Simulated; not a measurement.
Space group Pm-3m (No. 221); a = 3.765 Å, b = 3.765 Å, c = 3.765 Å, α = 90.00°, β = 90.00°, γ = 90.00°

```csv
atom,site,symmetry,x,y,z
N,1a,m-3m,0.0000,0.0000,0.0000
Cu,3d,4/mm.m,0.0000,0.0000,0.5000
```

The cell was generated from a structure type, relaxed within its symmetry, and need not be the phase found at ambient conditions. At this level the gap is small or closed, and a narrow smearing was used. The cell is fixed at its relaxed static size. Melting and transitions to other phases are not modelled. No magnetic order is allowed for.

Task: Is this phase dynamically stable in the harmonic approximation, and at 300, 800 K by the stochastic self-consistent harmonic approximation in a 2×2×2 supercell, PBEsol? Give the softest mode in each case.

Result: Harmonic: softest mode 51 cm⁻¹ at q = (0.00, 0.00, 0.50), so stable at the wave vectors of the supercell. 300 K: stable, softest second derivative of the free energy 51 cm⁻¹ (error under 1) at q = (0.00, 0.00, 0.50), at 1.0 GPa in this cell. 800 K: stable, softest second derivative of the free energy 52 cm⁻¹ (error under 1) at q = (0.00, 0.00, 0.50), at 1.9 GPa in this cell. The verdict is statistical, holds for these wave vectors and this fixed cell alone, and errs towards stability where frames are few. Wave vectors are fractions of the primitive cell's reciprocal vectors.
